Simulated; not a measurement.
WC (hexagonal), cell W36C36, started from the crystal [in the run: it stayed crystalline; mean temperature 2380 K (target 2500 K); under uneven stress (diagonal components 2.0 GPa apart)]; MD at a mean temperature of 2380 K and a mean pressure of -1.5 GPa, 1.6 ps sampled (in preparation the cell's angles were held), k-points: one point, (1/4, 1/4, 1/4), no spin polarisation or spin-orbit coupling.

Prepared at the same level. The single k-point off the zone centre breaks the cell's symmetry and adds a spurious shear stress. The cell wasn't fully relaxed to the target pressure: the run's mean is -1.5 GPa. On the run's last frame a denser k-mesh moved the forces by 0.049 eV/Å rms, the static pressure by 0.01 GPa and the free energy by 1 meV/atom, which is about how far such values are converged. Warnings of the run: stress scf threshold loose, symmetry auto disabled.

Question: Predict the first peak of g(C-W); C-W-C angle; coordination of C (bonds up to C-W 3.02 Å) from PBE.

Answer: 
| Property | Result |
|---|---|
| first peak of g(C-W) | 2.21 Å, height 5.9 |
| C-W-C angle | mean 103°, spread 26°, most frequent near 82° |
| coordination of C (bonds up to C-W 3.02 Å) | 6.00 (6-fold 100 %) |
